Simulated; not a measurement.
Take CuAu (space group P4/mmm, No. 123; relaxed with 0.1 eV smearing) as the base.

```
CELL_PARAMETERS angstrom
      2.86941     0.00000     0.00000
      0.00000     2.86941     0.00000
      0.00000     0.00000     3.64523
ATOMIC_POSITIONS crystal
  Cu 0.00000 0.00000 0.00000
  Au 0.50000 0.50000 0.50000
```

Cartesian axes are those of the cell as printed.

The values are results of Kohn–Sham DFT with the PBE functional, run with PAW and 420 eV plane waves, no SOC, not measurements.

Strains are applied to the cell and any free atomic positions relax.

One change was made to it. Results:

The shortest interatomic distance falls by 0.75 pm (272.7 pm → 272.0 pm); the energy increases by 0.8 meV/atom; the band gap stays zero.

Task: Which of these changes matches the shifts?
A. uniaxial strain ε_xx = +0.50 %
B. uniaxial strain ε_xx = −2.50 %
C. uniaxial strain ε_xx = −1.00 %
D. uniaxial strain ε_xx = +2.00 %

Result: C, uniaxial strain ε_xx = −1.00 %. For comparison, the shortest interatomic distance in the other runs: uniaxial strain ε_xx = −2.50 % gives 270.9 pm; uniaxial strain ε_xx = +0.50 % gives 273.1 pm; uniaxial strain ε_xx = +2.00 % gives 274.3 pm.

Stability against distortions was not tested. The final runs are not spin-polarised.
